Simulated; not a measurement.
```yaml
crystal:
  lattice:
    - [4.05449, 0.00000, 0.00000]
    - [0.00000, 6.49278, 0.00000]
    - [0.00000, 0.00000, 29.24021]
  atoms:
    - { symbol: In, position: [0.00000, 0.00018, 0.00327] }
    - { symbol: P, position: [0.00000, 0.38378, 0.99728] }
    - { symbol: In, position: [0.50000, 0.48039, 0.04396] }
    - { symbol: P, position: [0.50000, 0.86943, 0.04583] }
    - { symbol: In, position: [0.50000, 0.98590, 0.12988] }
    - { symbol: P, position: [0.50000, 0.37269, 0.12808] }
    - { symbol: In, position: [0.00000, 0.48542, 0.17328] }
    - { symbol: P, position: [0.00000, 0.87230, 0.17516] }
    - { symbol: In, position: [0.00000, 0.98542, 0.25905] }
    - { symbol: P, position: [0.00000, 0.37230, 0.25716] }
    - { symbol: In, position: [0.50000, 0.48590, 0.30244] }
    - { symbol: P, position: [0.50000, 0.87269, 0.30424] }
    - { symbol: In, position: [0.50000, 0.98039, 0.38836] }
    - { symbol: P, position: [0.50000, 0.36943, 0.38650] }
    - { symbol: In, position: [0.00000, 0.50018, 0.42906] }
    - { symbol: P, position: [0.00000, 0.88378, 0.43505] }
    - { symbol: Mg, position: [0.00000, 0.00202, 0.51688] }
    - { symbol: S, position: [0.00000, 0.38320, 0.51468] }
    - { symbol: Mg, position: [0.50000, 0.50660, 0.55483] }
    - { symbol: S, position: [0.50000, 0.88525, 0.55732] }
    - { symbol: Mg, position: [0.50000, 0.00466, 0.63700] }
    - { symbol: S, position: [0.50000, 0.38568, 0.63498] }
    - { symbol: Mg, position: [0.00000, 0.50488, 0.67527] }
    - { symbol: S, position: [0.00000, 0.88561, 0.67702] }
    - { symbol: Mg, position: [0.00000, 0.00488, 0.75705] }
    - { symbol: S, position: [0.00000, 0.38561, 0.75530] }
    - { symbol: Mg, position: [0.50000, 0.50466, 0.79532] }
    - { symbol: S, position: [0.50000, 0.88568, 0.79734] }
    - { symbol: Mg, position: [0.50000, 0.00660, 0.87749] }
    - { symbol: S, position: [0.50000, 0.38525, 0.87501] }
    - { symbol: Mg, position: [0.00000, 0.50202, 0.91544] }
    - { symbol: S, position: [0.00000, 0.88320, 0.91764] }
```

Values marked by level come from PBE (plane waves to 420 eV, PAW); HSE06 (plane waves to 420 eV, PAW). Geometries and values that name no level are of the first. No spin–orbit coupling; PBE gaps are too small against experiment. Its k-point mesh 6×4×1, Fermi–Dirac width 0.01 eV. HSE06 ran on meshes of its own (5×3×3); its edges and gaps are taken over the mesh and over extra points off it, mostly where PBE has its edges.

Task: This cell holds two materials in layers. Name them, and give its gap and band alignment.

Result: A (10-10) superlattice of 4 layers of InP and 4 of MgS (both in the wurtzite type), in-plane lattice that of MgS; the cell holds In8P8Mg8S8 (InP and MgS held in this type, which need not be the stable form). Offsets are the edge of MgS less that of InP.
```
Item                                                                                              Value
----------------------------------------------------------------------  -------------------------------
strain of bulk InP held on this lattice, in plane and along the normal  -3.64 and -5.92 %, then +3.77 %
PBE gap of the superlattice over the mesh and listed points off it                              0.97 eV
valence offset, MgS less InP (PBE)                                                             -1.90 eV
valence offset, MgS less InP (HSE06 edges on the PBE line-up)                                  -2.21 eV
```
